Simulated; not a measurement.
A zone-centre phonon calculation of ZnCu2SnSe4 (I-42m, 8 atoms in the cell) with the program.

Computed with LDA (PW92), default PAW files made with PBE (plane waves).

```yaml
crystal:
  lattice:
    - [-2.89326, 2.89326, 5.78918]
    - [2.89326, -2.89326, 5.78918]
    - [2.89326, 2.89326, -5.78918]
  atoms:
    - { symbol: Zn, position: [0.00000, 0.00000, 0.00000] }
    - { symbol: Cu, position: [0.75000, 0.25000, 0.50000] }
    - { symbol: Cu, position: [0.25000, 0.75000, 0.50000] }
    - { symbol: Sn, position: [0.50000, 0.50000, 0.00000] }
    - { symbol: Se, position: [0.62386, 0.62386, 0.51812] }
    - { symbol: Se, position: [0.37614, 0.89426, 0.00000] }
    - { symbol: Se, position: [0.10574, 0.10574, 0.48188] }
    - { symbol: Se, position: [0.89426, 0.37614, 0.00000] }
```

Reference input (self-consistent single point, DFT, LDA (PW92), plane waves, default PAW files made with PBE): basis.ecutwfc = 420 eV; kpoints.mp_grid.grid = 4 4 4; hamiltonian.xc = lda; hamiltonian.pseudopotentials = {kind: paw} (the program's default PAW files); scf.occupations.method = gaussian; scf.occupations.width = 0.1 eV. This run's input differs from it in these lines:

```diff
@@ -24,6 +24,5 @@
   occupations: { method: gaussian, width: 0.1 }
-output:
-  forces: true
-  eigenvalues: true
-  stress: true
+  convergence: { dr2_threshold: 1.0e-03 eV }
+phonons:
+  method: dfpt
```

Output, abridged:

```
SCF iter   1: F=—  HF=-43772.743938 eV  |F-HF|=—  |Δ(HF+E_count)|=         —  Δρ=9.40e-3  dr2=8.39e-2  ethr=1.77e-3  ⟨swp⟩=6.0  Hψ=10116  notcnv=0  defer=18
all-band conjugate gradients solve this SCF's bands
preconditioner: auto → Kerker (q_TF=auto, 2.546 Å⁻¹)
SCF iter   2: F=—  HF=-43772.741668 eV  |F-HF|=—  |Δ(HF+E_count)|=   2.27e-3  Δρ=7.28e-3  dr2=7.81e-2  ethr=6.56e-5  ⟨swp⟩=2.0  Hψ=5704  notcnv=0  defer=262
   [... lines left out ...]
SCF iter   4: F=—  HF=-43772.723595 eV  |F-HF|=—  |Δ(HF+E_count)|=   2.08e-3  Δρ=7.81e-4  dr2=9.50e-4  ethr=7.43e-6  ⟨swp⟩=2.4  Hψ=3765  notcnv=0  defer=262
SCF iter   5: F=—  HF=-43772.723428 eV  |F-HF|=—  |Δ(HF+E_count)|=   1.67e-4  Δρ=2.93e-4  dr2=1.63e-4  ethr=7.42e-7  ⟨swp⟩=2.0  Hψ=3159  notcnv=0  defer=232
SCF iter   6: F=—  HF=-43772.723412 eV  |F-HF|=—  |Δ(HF+E_count)|=   1.66e-5  Δρ=1.34e-4  dr2=4.11e-5  ethr=1.27e-7  ⟨swp⟩=13.6  Hψ=25687  notcnv=0
SCF iter   7: F=-43772.723418 eV  HF=-43772.723420 eV  |F-HF|=1.90e-6  |Δ(HF+E_count)|=   8.00e-6  Δρ=5.66e-5  dr2=9.82e-6  ethr=3.21e-8  ⟨swp⟩=10.7  Hψ=24429  notcnv=0
SCF 1 converged in 7 iterations: F = -43772.723418 eV  dr2 = 9.82e-6
DFPT response loops at Γ: preconditioner auto → Kerker (q_TF=auto, 2.546 Å⁻¹) (partly filled bands, converged f_vac=0.136) …
Free energy (F): -43772.723418 eV
Internal energy: -43772.718898 eV  (E = F + TS)
E sigma→0 (E₀):  -43772.721158 eV
Entropy (-TS):   -0.004519 eV (-0.565 meV/atom)
Fermi energy:    7.573915 eV
--- Phonons (Γ-DFPT): 8 representative perturbations + reference, on 36 of 64 k-points (Σ response iterations 28) ---
   [... lines left out ...]
  ASR residual per site (eV/Å²): 1.11e-2 2.82e-2 2.82e-2 7.82e-3 3.16e-3 3.16e-3 3.16e-3 3.16e-3
  Γ frequencies (cm⁻¹): 0.00 0.00 0.00 68.50 68.50 73.70 79.31 88.07 88.07 130.39 131.89 131.89 149.52 153.89 155.85 155.85 162.30 162.30 163.95 171.07 185.72 190.46 190.46 202.37
  non-analytic LO–TO correction: not included (Born effective charges unavailable; polar crystals: no LO–TO splitting at Γ)
```

The run converged in 7 iterations. 

Summary of the result:
| Quantity | Value |
|---|---|
| Free energy E − TS (on the zero of these files) | -43772.7234 eV |
| Fermi level (on the code's own zero) | 7.57 eV |
| Zone-centre frequencies (cm⁻¹; negative means imaginary) | 0, 0, 0, 68, 68, 74, 79, 88, 88, 130, 132, 132, 150, 154, 156, 156, 162, 162, 164, 171, 186, 190, 190, 202 |

The starting cell comes from a database of computed structures (which also holds hypothetical and non-ambient phases and stackings), without a prior relaxation at this level. For LDA the cell is stretched (pressure about -5.7 GPa, forces up to 0.11 eV/Å), so most frequencies come out lower than they would at LDA's own equilibrium volume. Its lattice was rescaled by up to half a per cent. Spin polarisation is off. ZnCu2SnSe4 is a semiconductor, but LDA closes its gap here: the bands overlap by about 0.15 eV on the 4 4 4 mesh. The frequencies are therefore those of a metallic state, without LO–TO splitting.

Cost on one core of a shared machine: roughly 10 min.

Keys are those of the program.
